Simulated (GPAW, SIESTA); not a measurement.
A GPAW input for a self-consistent single point of SrMn₂As₂ (P-3m1, 5 atoms in the cell) (DFT LDA (Perdew-Wang 92), plane waves, GPAW PAW datasets LDA (gpaw-data 1.0.1)):

```python
from ase import Atoms
from ase.units import GPa
from gpaw import GPAW

atoms = Atoms(['Sr', 'Mn', 'Mn', 'As', 'As'],
              cell=[[4.076310, 0.000000, 0.000000],
                    [-2.038155, 3.530188, 0.000000],
                    [0.000000, 0.000000, 7.351470]],
              positions=[[0.000000, 0.000000, 0.000000],
                         [2.038157, 1.176728, 2.850018],
                         [-0.000002, 2.353460, 4.501452],
                         [2.038157, 1.176728, 5.278061],
                         [-0.000002, 2.353460, 2.073409]],
              pbc=True)

atoms.set_initial_magnetic_moments([0.0, 4.0, 4.0, 0.0, 0.0])

calc = GPAW(spinpol=True,
            mode={'name': 'pw', 'ecut': 850},
            xc='LDA',
            kpts=(5, 5, 3),
            occupations={'name': 'fermi-dirac', 'width': 0.1},
            nbands=-9,
            convergence={'density': 1e-05, 'energy': 1e-05},
            symmetry={'symmorphic': False, 'tolerance': 0.0005},
            maxiter=120)

atoms.calc = calc

energy = atoms.get_potential_energy()
print('Energy (eV):', round(energy, 6))
forces = atoms.get_forces()
print('Forces (eV/Ang):')
print(forces.round(5))
stress = atoms.get_stress()
print('Stress (GPa, Voigt):', (stress / GPa).round(4))
```

Problem. Translate this input to SIESTA.

Solution. One input that does it (others would too):

```
# files in the folder: Sr.psml Mn.psml As.psml (PseudoDojo LDA standard)
SystemName  Sr(MnAs)2
SystemLabel Sr(MnAs)2

NumberOfAtoms                5
NumberOfSpecies              3
%block ChemicalSpeciesLabel
  1 38 Sr
  2 25 Mn
  3 33 As
%endblock ChemicalSpeciesLabel
LatticeConstant              4.076310 Ang
%block LatticeVectors
     1.000000000    0.000000000    0.000000000
    -0.500000000    0.866025400    0.000000000
     0.000000000    0.000000000    1.803461955
%endblock LatticeVectors
AtomicCoordinatesFormat      Ang
%block AtomicCoordinatesAndAtomicSpecies
     0.000000000    0.000000000    0.000000000  1
     2.038157038    1.176728157    2.850017890  2
    -0.000002038    2.353459843    4.501452110  2
     2.038157038    1.176728157    5.278061401  3
    -0.000002038    2.353459843    2.073408599  3
%endblock AtomicCoordinatesAndAtomicSpecies

XC.functional                LDA
XC.authors                   PW92
PAO.BasisSize                DZP
PAO.EnergyShift              0.01 Ry
MeshCutoff                   400 Ry
%block kgrid.MonkhorstPack
    5   0   0  0.0
    0   5   0  0.0
    0   0   3  0.0
%endblock kgrid.MonkhorstPack
OccupationFunction           FD
ElectronicTemperature        100.0 meV
Spin                         polarized
%block DM.InitSpin
  1 +0.00
  2 +4.00
  3 +4.00
  4 +0.00
  5 +0.00
%endblock DM.InitSpin

MaxSCFIterations             150
SCF.Mixer.Method             Pulay
SCF.Mixer.Weight             0.1
SCF.Mixer.History            8
SCF.DM.Tolerance             1.0E-04
Diag.ParallelOverK           true
WriteForces                  true
Charge.Mulliken              end
```

Basis, cutoffs, solver keys and any potentials are the target program's own. This input uses DFT, LDA PW92, numerical atomic orbitals DZP, PseudoDojo LDA standard norm-conserving potentials (rewritten from UPF to PSML). LDA parametrisations can differ slightly between programs.

The starting cell comes from a database of computed structures (which also holds hypothetical and non-ambient phases and stackings), without a prior relaxation at this level.
